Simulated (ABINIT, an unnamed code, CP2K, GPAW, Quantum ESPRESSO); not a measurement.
**One structure in several programs: Ba3Ca (P6_3/mmc, 8 atoms in the cell)**

Self-consistent single point.

```yaml
crystal:
  lattice:
    - [8.90398, 0.00000, 0.00000]
    - [-4.45199, 7.71107, 0.00000]
    - [0.00000, 0.00000, 7.07319]
  atoms:
    - { symbol: Ba, position: [0.34179, 0.17089, 0.75000] }
    - { symbol: Ba, position: [0.65821, 0.82910, 0.25000] }
    - { symbol: Ba, position: [0.17089, 0.34179, 0.25000] }
    - { symbol: Ba, position: [0.82910, 0.65821, 0.75000] }
    - { symbol: Ba, position: [0.82910, 0.17089, 0.75000] }
    - { symbol: Ba, position: [0.17089, 0.82910, 0.25000] }
    - { symbol: Ca, position: [0.66667, 0.33333, 0.25000] }
    - { symbol: Ca, position: [0.33333, 0.66667, 0.75000] }
```

All programs got the same cell, k-point mesh and kind of occupations (in the unnamed code's words: kpoints.mp_grid.grid = 2 2 3; scf.occupations.method = gaussian; scf.occupations.width = 0.05 eV); potentials, basis and cutoffs are each program's usual ones.

```csv
code,model,pressure (GPa),largest force (eV/Å),k-points,cutoff
GPAW,"PBEsol, GPAW PAW datasets PBEsol (made by gpaw-setup)",-0.90,0.106,4,600 eV
Quantum ESPRESSO,"PBEsol, GBRV 1.5 ultrasoft (PBESOL) pseudopotentials",-0.96,0.105,4,40 Ry
ABINIT,"PBEsol, norm-conserving pseudopotentials (PseudoDojo nc-sr-04 PBEsol standard)",-0.94,0.105,4,34 Ha
CP2K,"PBEsol, GPW, DZVP-MOLOPT-SR-GTH basis, GTH-PBE potentials (GTH_POTENTIALS)",-0.12,0.035,8,grid 500 Ry
unnamed code,"PBEsol, PAW files made with PBE",-0.94,0.106,4,default
```

The spread over the programs that give each value: pressure within 0.84 GPa; largest force within 0.071 eV/Å.

The starting cell comes from a database of computed structures (which also holds hypothetical and non-ambient phases and stackings), without a prior relaxation at this level. On the unnamed code's run: Without a gap this mesh is coarse (it stands for a supercell whose shortest vector is 18 Å).

Task: Why do the programs differ, and what cannot be compared?

Result: Differences of this kind can come from the potentials, where these differ, and from what each basis and cutoff leave unconverged. The zero of total energies and Fermi levels follows the potentials and each program's conventions, so they are not compared here. CP2K uses small atom-centred bases, whose incompleteness enters pressures, forces and empty levels differently from a plane-wave cutoff. The unnamed code's pressure is given at a fixed set of plane waves, as the other plane-wave codes print theirs. The programs reduce the same mesh by symmetry to different extents, which changes the work and not the result.

Left out of this page: Elk (not drawn, or without a comparable value).

The unnamed code is a first-principles code.

Keys are those of the unnamed code.
